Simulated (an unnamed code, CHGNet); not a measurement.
## ZrSi2 (Cmcm, No. 63), enthalpy of formation

Reference value: -0.625 ± 0.02 eV/atom (measured, 298 K, copied from a table, unchecked, not corrected to a static lattice; as tabulated in Wang et al. (2021), doi:10.1038/s41598-021-94550-5).

Task: What do CHGNet 0.3.0, LDA, PBE, revPBE, RPBE, PBE-D4, PBEsol-D3(BJ), rVV10, r²SCAN, r²SCAN-D4, HSE06, PBE0 give, and how far is each from the reference?

Result: 
| level (code) | value (eV/atom) | difference (eV/atom) |
|---|---|---|
| CHGNet 0.3.0 | -0.699 | -0.074 |
| LDA (unnamed code) | -0.761 | -0.136 |
| PBE (unnamed code) | -0.665 | -0.040 |
| revPBE (unnamed code) | -0.639 | -0.014 |
| RPBE (unnamed code) | -0.628 | -0.003 |
| PBE-D4 (unnamed code) | -0.737 | -0.112 |
| PBEsol-D3(BJ) (unnamed code) | -0.858 | -0.233 |
| rVV10 (unnamed code) | -0.542 | +0.083 |
| r²SCAN (unnamed code) | -0.662 | -0.037 |
| r²SCAN-D4 (unnamed code) | -0.686 | -0.061 |
| HSE06 (unnamed code) | -0.706 | -0.081 |
| PBE0 (unnamed code) | -0.705 | -0.080 |

Once the reference is moved by up to 0.100 eV/atom (a margin picked here for doubts on the reference and the settings, and for temperature and zero-point motion) and values within 0.010 eV/atom count as equal, the nearest can be RPBE (-0.003 eV/atom), revPBE (-0.014 eV/atom), r²SCAN (-0.037 eV/atom), PBE (-0.040 eV/atom), r²SCAN-D4 (-0.061 eV/atom), CHGNet 0.3.0 (-0.074 eV/atom), PBE0 (-0.080 eV/atom), HSE06 (-0.081 eV/atom), rVV10 (+0.083 eV/atom) or PBE-D4 (-0.112 eV/atom).

The measured value isn't corrected to a static lattice, so vibrations enter the comparison.  CHGNet 0.3.0, LDA, PBE, revPBE, RPBE, PBE-D4, PBEsol-D3(BJ), rVV10, r²SCAN, r²SCAN-D4, HSE06, PBE0: the relaxation could not lower the start's symmetry, so the cell can be a saddle point above a distorted one. CHGNet 0.3.0: the energies of CHGNet 0.3.0 can hold anion corrections fitted to measured formation enthalpies. Each level is taken at its own relaxed cell. Cutoffs and k meshes differ between the levels. The unnamed code's density-functional and Hartree–Fock values are scalar-relativistic unless marked +SOC, with PAW data made under PBE.

Machine-learned potentials (CHGNet 0.3.0) are trained on DFT data: a solid inside that data is no test of them.

Differences are worked out from the printed values.

The unnamed code is an electronic-structure program.
